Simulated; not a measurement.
# Mg2Ge: pressure series

The parent structure is Mg$_{2}$Ge in the anti-fluorite structure (space group Fm-3m, No. 225; a = 6.3671 Å).

Cell and atoms are relaxed at each pressure.

Calculations: r2SCAN, PAW, 500 eV (spin-orbit coupling left out).

| P (GPa) | V (Å³/atom) |
|---|---|
| -2.00 | 22.361 |
| -1.01 | 21.915 |
| 0.30 | 21.394 |
| 0.70 | 21.247 |
| 1.49 | 20.968 |
| 3.00 | 20.485 |
| 5.00 | 19.918 |
| 7.50 | 19.302 |
| 10.00 | 18.766 |

Question: Fit a third-order Birch–Murnaghan equation of state.

Answer: Least squares on P(V) = (3B₀/2)[(V₀/V)^(7/3) − (V₀/V)^(5/3)]·[1 + (3/4)(B₀′ − 4)((V₀/V)^(2/3) − 1)] gives V₀ = 21.51 Å³/atom, B₀ = 56 GPa and B₀′ = 4.0.

Between the base and pressure 5 GPa the gap moves from 0.44 eV to 0.37 eV, a mean slope of -13 meV/GPa.

Load acts through the strain it causes; cell and atoms are relaxed under it. No phonon test of stability was made. Competing high-pressure phases were not computed.
